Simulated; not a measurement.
Start from LiF in the rock salt structure (space group Fm-3m, No. 225; a = 4.068 Å). Axes: x, y, z lie along the cube axes.

The values are results of PBE/PAW, spin-orbit coupling left out, not measurements.

For the base:

The band gap is 8.83 eV.

The change: biaxial strain +3.00 %, plane normal [001], relaxed out of plane (Cartesian); in-plane vectors clamped, the third vector and the atoms free.

Problem. What does the calculation give for the band gap after the change?

Solution. The band gap decreases by 0.35 eV to 8.48 eV.

Problem. What does the calculation give for the ratio −ε⊥/ε∥ after the change?

Solution. The ratio −ε⊥/ε∥ comes out as 0.78.

Problem. What does the calculation give for the valence-band top at Γ after the change?

Solution. The valence-band top at Γ (three highest levels, from the VBM) is 0.00, 0.00, -0.14 eV.

Stability against distortions was not tested.
